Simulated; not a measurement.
Given:

```
CdS
1.0
    4.24660     0.00000     0.00000
   -2.12330     3.67767     0.00000
    0.00000     0.00000     6.91147
Cd S
2 2
Cartesian
  2.12330   1.22589   3.45413
  0.00000   2.45178   6.90987
  2.12330   1.22589   0.85171
  0.00000   2.45178   4.30745
```

No spin polarisation.

Method: PBE, PAW, cutoff 420 eV, without spin-orbit coupling. k-mesh 9×9×5 (Γ-centred); smearing 0.05 eV (Fermi–Dirac).

What valence-band top at Γ (three highest levels, from the VBM) does the calculation give?

0.00, 0.00, -0.03 eV.

What space group does the calculation give?

P6_3mc (No. 186).

What gap character does the calculation give?

Direct at Γ.

The cells carry an imposed strain or load. No phonon test of stability was made. The cell was made from CdS in the wurtzite structure (space group P6_3mc, No. 186) by this change: isotropic strain +1.20 %.
